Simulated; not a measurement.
**Li: point defects**

Base system: a 12-atom supercell of Li in the bcc (W type) structure (space group Im-3m, No. 229) at its relaxed geometry.

```
CELL_PARAMETERS angstrom
     -3.47628     3.47628     3.47628
      3.47628    -3.47628     3.47628
      5.21442     5.21442    -1.73814
ATOMIC_POSITIONS crystal
  Li 0.00000 0.00000 0.00000
  Li 0.00000 0.50000 0.00000
  Li 0.50000 0.00000 0.00000
  Li 0.50000 0.50000 0.00000
  Li 0.33333 0.33333 0.33333
  Li 0.16667 0.16667 0.66667
  Li 0.33333 0.83333 0.33333
  Li 0.16667 0.66667 0.66667
  Li 0.83333 0.33333 0.33333
  Li 0.66667 0.16667 0.66667
  Li 0.83333 0.83333 0.33333
  Li 0.66667 0.66667 0.66667
```

One neutral defect a cell, atoms relaxed at fixed cell.

Calculations: r2SCAN, PAW, 500 eV (scalar-relativistic without spin-orbit coupling), earlier PAW set.

| variant | pressure | largest displacement of a host atom from its site in the perfect cell |
|---|---|---|
| perfect supercell | 0.0 GPa | – |
| Li interstitial (started 1.76 Å from the nearest host atom) | 1.3 GPa | 1.02 Å |
| H interstitial (started 1.83 Å from the nearest host atom) | -0.4 GPa | 0.40 Å |
| Li interstitial (started 1.83 Å from the nearest host atom), unshaken start | 1.3 GPa | 1.18 Å |
| Na on a Li site | 0.9 GPa | 0.11 Å |
| Rb on a Li site, symmetric start | 2.6 GPa | 0.28 Å |

In so small a cell the defect repeats every few ångströms: this is an ordered compound, not a dilute defect. The Rb cell started symmetric, kept its symmetry (C2/m) and may sit on a saddle. The Li interstitial with an unshaken start had no symmetry to keep (P1) in this supercell. The other defects started slightly shaken. The final runs are not spin-polarised.
